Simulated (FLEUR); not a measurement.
Several settings converged on CoSi2 (I4mm, 3 atoms in the cell)

```
CELL_PARAMETERS angstrom
      0.00000     2.67196     2.67196
      2.67196     0.00000     2.67196
      2.67196     2.67196     0.00000
ATOMIC_POSITIONS crystal
  Co 0.00936 0.00936 0.99064
  Si 0.25000 0.25000 0.25000
  Si 0.75000 0.75000 0.75000
```

Base method: PBEsol, all-electron FLAPW (FLEUR), scalar-relativistic valence run with FLEUR.

Base settings: Kmax = 4.1 1/bohr; GmaxXC = 14.3 1/bohr; xcFunctional = PBEs; jspins = 1; l_soc = F; mode = hist; fermiSmearingEnergy = 0.00367493 Htr; mesh (inpgen div1-3) = 5 5 5; inpgen gamma flag = false; Gmax = 14.3 1/bohr.

Core times come from one kind of shared machine, to one figure; runs under 30 s give none.

**The k-point mesh**

Moved along: kpt_gamma.

Only quantities that move along the ladder and can be compared are tabulated.

| kpt_div | free energy less the last step's (meV/atom) | largest difference of a force vector from the last step's (eV/Å) | core time / last (rough) |
|---|---|---|---|
| 4 4 4 | -3.04 | 0.012 | 0.2 |
| 5 5 5 | 6.25 | 0.007 | 0.2 |
| 7 7 7 | -2.58 | 0.006 | 0.5 |
| 9 9 9 | 0.83 | 0.004 | 0.6 |
| 10 10 10 | 0.00 | 0.000 | 1 |

Coarsest kpt_div that holds the free energy within 5 meV/atom of the last step, with all finer ones: 7 7 7; the step before is off by 6.2 meV/atom.

**The k-point mesh at a smearing width of 0.02 eV**

In this ladder: fermiSmearingEnergy = 0.00073499 Htr; kpt_gamma = true.

Only quantities that move along the ladder and can be compared are tabulated.

| kpt_div | free energy less the last step's (meV/atom) | largest difference of a force vector from the last step's (eV/Å) | core time / last (rough) |
|---|---|---|---|
| 4 4 4 | -3.95 | 0.022 | 0.2 |
| 6 6 6 | 3.63 | 0.004 | 0.4 |
| 8 8 8 | 0.66 | 0.008 | 0.5 |
| 12 12 12 | 0.00 | 0.000 | 1 |

Coarsest kpt_div that holds the forces within 0.02 eV/Å of the last step, with all finer ones: 6 6 6, at about 0.4 of the last step's time; the step before is off by 0.022 eV/Å.

Coarsest kpt_div that holds the free energy within 2 meV/atom of the last step, with all finer ones: 8 8 8; the step before is off by 3.6 meV/atom.

**The k-point mesh at a smearing width of 0.05 eV**

In this ladder: fermiSmearingEnergy = 0.00183747 Htr; kpt_gamma = true.

The second cell is the first with its lattice scaled by 0.98.

Only quantities that move along the ladder and can be compared are tabulated.

| kpt_div | free energy less the last step's (meV/atom) | energy of the compressed cell less the first (meV/atom) | largest difference of a force vector from the last step's (eV/Å) | core time / last (rough) |
|---|---|---|---|---|
| 4 4 4 | -4.67 | 13.93 | 0.019 | 0.2 |
| 6 6 6 | 2.26 | 15.42 | 0.011 | 0.4 |
| 8 8 8 | 0.21 | 15.14 | 0.012 | 0.5 |
| 10 10 10 | 0.00 | 15.34 | 0.000 | 1 |

Coarsest kpt_div that holds the energy of the compressed cell less the first within 1 meV/atom of the last step, with all finer ones: 6 6 6, at about 0.4 of the last step's time; the step before is off by 1.4 meV/atom.

Coarsest kpt_div that holds the forces within 0.01 eV/Å: not settled: the last two steps still differ by 0.012 eV/Å, over half the tolerance, so the ladder does not show it.

Coarsest kpt_div that holds the free energy within 2 meV/atom of the last step, with all finer ones: 8 8 8; the step before is off by 2.3 meV/atom.

The energy difference between the two cells stays within 1 meV/atom of the last step's from 6 6 6 on, the total only from 8 8 8 on: much of the error is common to both cells and cancels.

On the base run: the starting cell has typed, rounded lattice constants, without a prior relaxation at this level. Its lattice was rescaled by up to half a per cent. One atom was moved a little off its site on purpose. Spin polarisation is off. Values depend on the basis (sphere radii, cutoffs, local orbitals), which need not be converged.

Left out of this page: 1 run of the series failed or unconverged.
